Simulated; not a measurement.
The reference is HfN in the rock salt structure (space group Fm-3m, No. 225; a = 4.5482 Å; relaxed with 0.1 eV smearing). Axes: x, y, z lie along the cube axes.

All numbers come from PBE, no spin-orbit coupling.

Before the change:

| Quantity | Value |
|---|---|
| Shortest interatomic distance | 2.274 Å |

The change: uniaxial strain ε_zz = −1.50 %, all other strain components held at zero, atoms relaxed at fixed cell.

**Question.** How does this affect the energy relative to the base, stress and shortest interatomic distance?

**Answer.** The energy increases by 5.0 meV/atom; the stress (xx, yy, zz, yz, xz, xy; compression positive) comes out as (1.7, 1.7, 9.4, 0.0, 0.0, 0.0) GPa; the shortest interatomic distance falls by 0.034 Å (2.274 Å → 2.240 Å).

Stability against distortions was not tested. The final runs are not spin-polarised. An odd electron count without spin: HfN.
